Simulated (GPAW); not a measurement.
Band structure of a (001) slab of Hf (cut from a parent of space group no. 194; 4 atoms in the cell).

```
Hf
1.0
    3.24250     0.00000     0.00000
   -1.62125     2.80809     0.00000
    0.00000     0.00000    19.56760
Hf
4
Cartesian
  0.00000   1.87206   5.99999
  1.62125   0.93603   8.52249
  0.00000   1.87206  11.04511
  1.62125   0.93603  13.56761
```

Method of the run: PBE, GPAW PAW datasets PBE (gpaw-data 1.0.1) (plane waves; GPAW 25.7.0).

Settings: mode = pw; ecut = 600 eV; xc = PBE; kpts = 9 9 1; mesh shift (steps) = 0 0 0; occupations.name = methfessel-paxton; occupations.width = 0.05 eV; occupations.order = 0; nbands = -12; symmetry.symmorphic = false; symmetry.tolerance = 0.0005; maxiter = 100; bandpath_npoints = 40.

The starting cell comes from a database of computed structures (which also holds hypothetical and non-ambient phases and stackings), without a prior relaxation at this level. The slab is cut from that crystal, and its faces are unrelaxed. Its lattice was rescaled in the plane by a random factor within 2.5 % of one. Spin-orbit coupling is off.

Levels in eV from the Fermi level, bands 20 to 27:
| point | 20 | 21 | 22 | 23 | 24 | 25 | 26 | 27 |
|---|---|---|---|---|---|---|---|---|
| Γ | -3.67 | -0.07 | 0.04 | 0.58 | 0.60 | 1.08 | 1.08 | 1.15 |
| M | -2.52 | -1.61 | -1.14 | -0.94 | 0.15 | 0.46 | 1.09 | 1.13 |
| K | -1.44 | -1.34 | -1.02 | -1.02 | -0.04 | -0.04 | 0.15 | 0.17 |

Bands cross the Fermi level along this path, so the cell is metallic at this level.
